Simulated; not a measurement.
Consider a 40-atom cell of (Li,Zn)(Nb,Ti)O3 started in the LiNbO3 type structure, site fractions Li 0.750, Zn 0.250, Nb 0.750, Ti 0.250, short-range order +0.11 in the first shell of the mixed sites (0 is random, a negative value favours unlike neighbours), space group P1 at the end. Its start:

```xyz
40
Lattice="-0.0027 -6.0129 -4.6877 -5.1989 2.9970 -4.6786 5.2061 3.0043 -4.6820" Properties=species:S:1:pos:R:3 pbc="T T T"
Li    -2.5076    -1.6038    -8.6424
Li     2.5213    -1.5847    -8.7636
Li     0.0702     3.0801    -8.5396
Zn    -0.0905     0.1069    -3.8229
Zn     2.5792     1.6330    -6.1825
Li    -2.5299     1.5120    -6.1877
Li    -0.0423    -3.0750    -6.4269
Li     0.0534    -0.1638   -10.9755
Nb     2.5622     1.4858    -9.3623
Nb    -2.5352     1.4561    -9.3707
Ti    -0.0319    -3.0056    -9.3501
Nb     0.0266     0.0220   -14.0308
Nb    -2.5321    -1.5347   -11.6846
Ti     2.5799    -1.4139   -11.7018
Nb     0.0147     2.9840   -11.7173
Nb    -0.0206    -0.0288    -7.0090
O      1.9423    -3.0336    -5.5844
O      1.9619    -0.0540   -10.2683
O      4.5097     1.4309    -5.5565
O     -0.6123     1.4210    -5.4922
O     -1.0488    -1.7187   -10.2206
O     -1.0351    -4.7098    -5.5748
O     -3.6340    -0.1519    -5.5732
O      1.6511    -0.1119    -5.5852
O     -3.5339     3.1852    -5.5987
O      1.6075     3.2301    -5.5267
O     -0.8991     1.6430   -10.2960
O     -0.9251    -1.2661    -5.5236
O      0.9506     1.7039    -3.2067
O      0.9706     4.7625    -7.8886
O      3.5256     0.1833    -7.9068
O     -1.7049     0.2200    -7.8894
O     -1.9041     2.9413    -7.9267
O     -1.9833    -0.0791    -3.1539
O     -4.4961    -1.5080    -7.9707
O      0.6009    -1.5564    -7.8997
O      3.6413    -3.1713    -7.9051
O     -1.5772    -3.2361    -7.8976
O      0.9537    -1.5846    -3.2539
O      1.0185     1.3401    -7.8987
```

All values below come from PBE (plane waves to 420 eV, PAW). Spin–orbit coupling is left out; the runs are not spin-polarised; PBE gaps are too small against experiment. Its k-point mesh 3×3×3, Fermi–Dirac width 0.01 eV.

Question: Predict the alloy's volume, bond lengths and gap.

Answer: The volume per atom comes out as 10.86 Å³. The Nb–O bonds is 2.022 Å on average, from 1.854 to 2.230 (36), the Li–O bonds is 2.156 Å on average, from 2.011 to 2.353 (33) and the Li–Nb bonds is 3.241 Å on average, from 2.990 to 3.540 (32). The O–Ti bonds is 2.017 Å on average, from 1.796 to 2.254 (12) and the check of the structure type is not passed: over a tenth of the atoms count other neighbours than the ideal type within 1.2 times their shortest bond (scaled by covalent radii), so no mixing enthalpy is given. The PBE gap over the mesh and listed points off it is 3.11 eV.
